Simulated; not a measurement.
BP (I-4m2), PBE with spin-orbit coupling, rigid bands: Condition of this run: biaxial stress in (001) of -12 GPa (compression positive) (the target of the relaxation). band gap 0.56 eV, N_c = 1.28e19 cm⁻³ and N_v = 4.00e18 cm⁻³ at 300 K, conductivity masses along z (a = (0.00, 2.34, 2.22) Å; b = (2.34, 0.00, 2.22) Å; c = (2.34, 2.34, 0.00) Å) of 1.15 mₑ (electrons) and 0.415 mₑ (holes). Take k_BT = 0.02585 eV.

Task: Find the intrinsic carrier density and the intrinsic Fermi level.

Result: n_i = √(N_c N_v) exp(−E_g/2k_BT) = 7.16e18 × exp(−10.83) = 1.4e14 cm⁻³. The level lies (k_BT/2) ln(N_v/N_c) = -15 meV from mid-gap (positive towards the conduction band). Each 0.1 eV added to the gap lowers n_i by a factor of 6.9.

Task: What built-in voltage has an abrupt junction with N_A = 1e16 and N_D = 1e17 cm⁻³, all dopants ionised?

Result: V_bi = E_g/e − (k_BT/e) ln(N_c N_v/(N_A N_D)) = 0.56 − 0.02585 × 10.84 = 0.28 V. It follows the computed gap one for one.

Task: What thermal injection velocity √(2k_BT/πm) limits a ballistic channel along the direction named?

Result: 5.02e6 cm/s for electrons and 8.35e6 cm/s for holes, a ratio of √(m_h/m_e) = 0.601, for dilute carriers.

Rigid, parabolic bands with the computed gap; masses take one relaxation time for all states. Geometry: cell and atoms relaxed with PBEsol.
